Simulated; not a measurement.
Results of r²SCAN-D4 (plane waves, PAW) for antifluorite Li₂Te.

Numerical settings: plane-wave cutoff 560 eV, 10×10×10 k mesh, Fermi–Dirac smearing 0.01 eV, scalar-relativistic PAW data made under PBE.

Cell (relaxed at this level):

```
CELL_PARAMETERS angstrom
      0.00000     3.24340     3.24340
      3.24340     0.00000     3.24340
      3.24340     3.24340     0.00000
ATOMIC_POSITIONS crystal
  Li 0.25000 0.25000 0.25000
  Li 0.75000 0.75000 0.75000
  Te 0.00000 0.00000 0.00000
```

**Question.** Estimate the bulk modulus, band gap, smallest direct gap on the k points sampled and pressure derivative B′ of the bulk modulus that the calculation returns.

**Answer.** 
* **bulk modulus**: 27.4 GPa
* **band gap**: 2.93 eV
* **smallest direct gap on the k points sampled**: 3.88 eV
* **pressure derivative B′ of the bulk modulus**: 3.9

Spin–orbit coupling is not included; with these elements it can move the gap by several tenths of an eV or more.

It cost about 60 core-seconds (a rough figure) of CPU time.

The program is a quantum-chemistry and plane-wave code.
